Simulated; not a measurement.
```xyz
16
Lattice="6.8857 0.0000 0.0000 0.0000 5.7845 0.0000 0.0000 0.0000 5.2876" Properties=species:S:1:pos:R:3 pbc="T T T"
Ga    -0.1362     1.9395    -0.0098
Ga     3.5791     1.9395    -0.0098
Y      1.7214     4.6863    -0.0868
Ga     5.1643     4.7911    -0.0327
Y      1.7214     1.0982     2.5570
Ga     5.1643     0.9933     2.6111
Ga     3.5791     3.8450     2.6340
Ga    -0.1362     3.8450     2.6340
N     -0.2059     2.0183     1.9433
N      3.6488     2.0183     1.9433
N      1.7214     4.6364     2.2460
N      5.1643     4.8911     1.9590
N      1.7214     1.1480     4.8898
N      5.1643     0.8933     4.6028
N      3.6488     3.7662     4.5871
N     -0.2059     3.7662     4.5871
```

Computed with PBE (plane waves to 420 eV, PAW). Spin–orbit coupling is left out; PBE gaps are too small against experiment. Its k-point mesh 3×4×4, Fermi–Dirac width 0.01 eV.

**Question.** Give the composition and order of this alloy cell, and its volume, bond lengths and gap.

**Answer.** A 16-atom cell of (Ga,Y)N started in the wurtzite structure, site fractions Ga 0.750, Y 0.250, short-range order -0.11 among the nearest mixed sites (0 is random, a negative value favours unlike neighbours), space group Pmc2_1 at the end, an ordered arrangement that its symmetry holds.
The volume per atom comes out as 13.16 Å³. The Ga–N bonds (within 1.22 times the sum of covalent radii) is 1.987 Å on average, from 1.948 to 2.056 (24), the N–Y bonds (within 1.22 times the sum of covalent radii) is 2.400 Å on average, from 2.222 to 2.955 (10) and the check of the structure type is not passed: over a tenth of the atoms count other neighbours than the ideal type within 1.2 times their shortest bond (scaled by covalent radii), so no mixing enthalpy is given. The PBE gap over the mesh and listed points off it is 1.69 eV.
